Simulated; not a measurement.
# What pressure 0.9 GPa does to KNbO3

Base system: KNbO3 in the cubic perovskite structure (space group Pm-3m, No. 221; a = 3.996 Å).

It is then changed as follows: a hydrostatic pressure of 0.9 GPa.

All numbers come from r2SCAN (PAW; 500 eV plane waves; without spin-orbit coupling). Γ-centred 8×8×8 mesh, Fermi–Dirac width 0.05 eV.

The volume per atom shrinks by 0.058 Å³, from 12.76 Å³ to 12.71 Å³ and the density rises by 0.02 g/cm³, from 4.68 g/cm³ to 4.70 g/cm³. The lattice parameter a drops by 0.006 Å to 3.990 Å and the shortest interatomic distance decreases by 0.003 Å, from 1.998 Å to 1.995 Å. The enthalpy H = E + PV relative to the base's energy amounts to +0.07 eV/atom and the band gap grows by 0.01 eV to 1.96 eV. The gap character remains indirect, R → Γ and the smallest direct gap hardly moves (2.63 eV against 2.64 eV). The width of the top valence band hardly moves (1.10 eV against 1.11 eV).

Final structure:

```yaml
crystal:
  lattice:
    - [3.99017, 0.00000, 0.00000]
    - [0.00000, 3.99017, 0.00000]
    - [0.00000, 0.00000, 3.99017]
  atoms:
    - { symbol: K, position: [0.00000, 0.00000, 0.00000] }
    - { symbol: Nb, position: [0.50000, 0.50000, 0.50000] }
    - { symbol: O, position: [0.00000, 0.50000, 0.50000] }
    - { symbol: O, position: [0.50000, 0.50000, 0.00000] }
    - { symbol: O, position: [0.50000, 0.00000, 0.50000] }
```

Load acts through the strain it causes; cell and atoms are relaxed under it. Stability against distortions was not tested. Many cubic perovskites are stable only at high temperature; tilts and polar distortions were not tested. This is not the structure that KNbO3 has at room temperature and ambient pressure.
